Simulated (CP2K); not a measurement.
Worked example: self-consistent single point of LaPb3 (P4mm, 4 atoms in the cell) in CP2K.

Computed with LDA (Pade form), GPW, DZVP-MOLOPT-SR-GTH basis, GTH-PADE potentials (GTH_POTENTIALS) in CP2K.

```
CELL_PARAMETERS angstrom
      4.93347     0.00000     0.00000
      0.00000     4.93347     0.00000
      0.00000     0.00000     4.93347
ATOMIC_POSITIONS crystal
  La 0.00000 0.00000 0.01013
  Pb 0.00000 0.50000 0.50000
  Pb 0.50000 0.00000 0.50000
  Pb 0.50000 0.50000 0.00000
```

Reference input (self-consistent single point, DFT LDA (Pade form), GPW, DZVP-MOLOPT-SR-GTH basis, GTH-PADE potentials (GTH_POTENTIALS)): CUTOFF = 500 Ry; REL_CUTOFF = 50 Ry; SMEAR/METHOD = GAUSSIAN; SIGMA = 0.1 eV; KPOINTS/SCHEME = MONKHORST-PACK 3 3 3; XC_FUNCTIONAL = PADE; La/BASIS_SET = DZVP-MOLOPT-SR-GTH; La/POTENTIAL = GTH-PADE-q11; Pb/BASIS_SET = DZVP-MOLOPT-SR-GTH; Pb/POTENTIAL = GTH-PADE-q4; METHOD = GPW; EPS_DEFAULT = 1e-10. This run's input differs from it in these lines:

```diff
@@ -36,4 +36,4 @@
       &SMEAR ON
-        METHOD GAUSSIAN
-        SIGMA [eV] 0.1
+        METHOD FERMI_DIRAC
+        ELECTRONIC_TEMPERATURE [K] 11604.5
       &END SMEAR
@@ -41,3 +41,3 @@
     &KPOINTS
-      SCHEME MONKHORST-PACK 3 3 3
+      SCHEME MONKHORST-PACK 5 5 5
     &END KPOINTS
```

Output, abridged:

```
 SCF WAVEFUNCTION OPTIMIZATION

  Step     Update method      Time    Convergence         Total energy    Change
     1 NoMix/Diag. 0.20E+00      -     1.09862868       -43.2171143567 -4.32E+01
     2 Broy./Diag. 0.20E+00      -     0.01963177       -42.7552992411  4.62E-01
     3 Broy./Diag. 0.20E+00      -     0.07224275       -42.8173088244 -6.20E-02
     4 Broy./Diag. 0.20E+00      -     0.01571284       -42.9754442660 -1.58E-01
     5 Broy./Diag. 0.20E+00      -     0.00899728       -42.9391093404  3.63E-02
     6 Broy./Diag. 0.20E+00      -     0.00285183       -42.9051582266  3.40E-02
   [... 90 lines left out ...]
    97 Broy./Diag. 0.20E+00      -     0.00070918       -42.9088732294  3.81E-09
    98 Broy./Diag. 0.20E+00      -     0.00168532       -42.9088732294 -5.21E-11
    99 Broy./Diag. 0.20E+00      -     0.00166050       -42.9088732340 -4.58E-09
   100 Broy./Diag. 0.20E+00      -     0.00159136       -42.9088732299  4.08E-09
  Leaving inner SCF loop after reaching   100 steps.

  Overlap energy of the core charge distribution:               0.00000000000134
  Self energy of the core charge distribution:                -85.72889434217846
  Core Hamiltonian energy:                                     16.98689673488132
  Hartree energy:                                              33.49325473845342
   [... lines left out ...]
  Fermi energy:                                                 0.21936768313435
  Total energy:                                               -42.90887322991236
   [... lines left out ...]
 *  /   \                                                                      *
 * [ABORT]                                                                     *
 *  \___/     SCF run NOT converged. To continue the calculation regardless,   *
 *    |             please set the keyword IGNORE_CONVERGENCE_FAILURE.         *
 *  O/|                                                                        *
 * /| |                                                                        *
 * / \                                                            qs_scf.F:702 *
 *******************************************************************************

 ===== Routine Calling Stack =====

            4 scf_env_do_scf
            3 qs_energies
            2 qs_forces
            1 CP2K
Abort(1) on node 0 (rank 0 in comm 0): application called MPI_Abort(MPI_COMM_WORLD, 1) - process 0
```

The run ended unconverged after 100 iterations. It kept only 17 bands for 23 electrons (ADDED_MOS = 5), which is few for so high an electronic temperature: states above the last band would also be partly filled. The energy printed is therefore not a reliable value for this smearing, and more added bands should be tried before blaming the smearing or the k-mesh for the stall. 

The starting cell comes from a database of computed structures (which also holds hypothetical and non-ambient phases and stackings), without a prior relaxation at this level. Its lattice was rescaled by up to half a per cent. One atom was moved a little off its site on purpose. Values carry the incompleteness of an atom-centred basis.

Cost on one core of a shared machine: roughly 4 min.
